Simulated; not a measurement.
Formation energy of the bound charge states of P vacancy (broken-bond start) in zinc-blende AlP (start: the P site; a neighbour pushed 0.95 Å away from the vacancy; 64-site cell, 2×2×2 shifted sampling) against the Fermi level, Al-rich (Δμ(P) = -1.26 eV; only phases computed here count, gases as isolated molecules at 0 K). Method: PBE, PAW (plane waves to 420 eV).

Details: 64-site cell; 2×2×2 shifted k-points; host gap 1.63 eV; charged states image-corrected; finite-size errors of tenths of an eV.

Left out: charge +2 (level within 0.1 eV of a band edge or past it). Negative charges weren't compared, so one of them could lie lower near the conduction band.

```tsv
E_F − E_VBM (eV)	q = +1	q = 0
0.00	1.71	3.03
0.20	1.91	3.03
0.41	2.12	3.03
0.61	2.32	3.03
0.82	2.53	3.03
1.02	2.73	3.03
1.22	2.94	3.03
1.43	3.14	3.03
1.63	3.34	3.03
```

Crossings of the lowest lines: (+1/0) at 1.32 eV.
